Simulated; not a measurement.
F on the 1x1 (100) surface of rock-salt MgO (cut with top plane Mg + O), one in a 2x2 cell: adsorption energies (eV for each) against ½ F2(g) (plane waves, PAW). Structures relaxed with PBE; the other functionals are single points on them, with slab and gas at the same level. No dispersion, zero-point or thermal terms. Rows are starts at which the adsorbate stayed; left out, since it moved away, changed or didn't bind there, or the run didn't converge: top O.

Slab: 33 atoms, 6.4 Å thick at the start under the adsorbate (thin: gaps and levels are the slab's own); k 3x3x1, smearing 0.01 eV, dipole-corrected; 16 atoms held, the rest relaxed; each run with such symmetry as its start has; spin-polarised, no spin-orbit, no U, no dispersion correction.

```
site                        PBE  RPBE  r2SCAN
------------------------  -----  ----  ------
top Mg                    -0.87   [?]   -0.78
hollow Mg-Mg-O-O          -0.99   [?]   -1.04
bridge Mg-O (span 2.1 Å)  -1.02   [?]   -1.16
```

Problem. What belongs in the gaps?

Solution. 
- top Mg, RPBE: -0.86
- hollow Mg-Mg-O-O, RPBE: -0.91
- bridge Mg-O (span 2.1 Å), RPBE: -0.97

RPBE moves the energies by 0.05 eV on average against PBE and puts 'bridge Mg-O (span 2.1 Å)' lowest, as PBE does. r2SCAN moves the energies by -0.03 eV on average against PBE and puts 'bridge Mg-O (span 2.1 Å)' lowest, as PBE does.

The program is a quantum-chemistry and plane-wave code.
